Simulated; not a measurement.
Consider Mg$_{2}$Ge in the anti-fluorite structure (space group Fm-3m, No. 225; a = 6.286 Å). Axes: x, y, z lie along the cube axes.

Structures relaxed with LDA (PAW, spin-orbit coupling left out).

Base:

Simulated powder pattern, Co Kα, λ = 1.79026 Å (kinematic, ideal powder, no thermal factors, no anomalous dispersion; the 10 strongest lines at most, above 2 %, up to 2θ = 90°):

```csv
2θ (°),I/Imax (%),hkl
28.56,93,(111)
33.09,4.6,(200)
47.50,100,(220)
56.36,43,(311)
69.44,16,(400)
76.73,18,(331)
88.46,35,(422)
```

After one change:

Simulated powder pattern, Co Kα, λ = 1.79026 Å (kinematic, ideal powder, no thermal factors, no anomalous dispersion; the 10 strongest lines at most, above 2 %, up to 2θ = 90°):

```tsv
2θ (°)	I/Imax (%)
28.34	34
28.97	100
47.54	74
48.36	70
56.27	16
57.00	30
57.36	15
70.15	23
87.95	13
89.77	25
```

Problem. Name the change that was made.
(A) biaxial strain +0.42 %, plane normal [111], relaxed out of plane
(B) biaxial strain −0.83 %, plane normal [111], relaxed out of plane
(C) biaxial strain −2.08 %, plane normal [111], relaxed out of plane
(D) biaxial strain −1.67 %, plane normal [111], relaxed out of plane

Solution. D, biaxial strain −1.67 %, plane normal [111], relaxed out of plane. Its volume per atom is 20.17 Å³ against 20.70 Å³, and its space group is R-3m (No. 166).

Stability against distortions was not tested. The final runs are not spin-polarised.
